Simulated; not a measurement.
**LaWN₃ (space group P4mm, No. 99; a cell from a computed database, its experimental status unchecked)**

```
LaWN3
1.0
    3.93445     0.00000     0.00000
    0.00000     3.93445     0.00000
    0.00000     0.00000     4.13551
La W N
1 1 3
Direct
  0.50000   0.50000   0.30690
  0.00000   0.00000   0.78423
  0.00000   0.50000   0.70921
  0.50000   0.00000   0.70921
  0.00000   0.00000   0.22673
```

The values are results of PBEsol (PAW, spin-orbit coupling left out), not measurements. k-mesh 12×12×11 (Γ-centred); smearing 0.05 eV (Fermi–Dirac).

- Volume per atom: 12.80 Å³
- Density: 9.46 g/cm³
- Band gap: zero
- Total energy: -3511.771 eV/atom (σ→0; compares only within this code and set-up)

No phonon test of stability was made. The final runs are not spin-polarised. A zero or small gap of LaWN3 can be the functional's error rather than a property of the material.
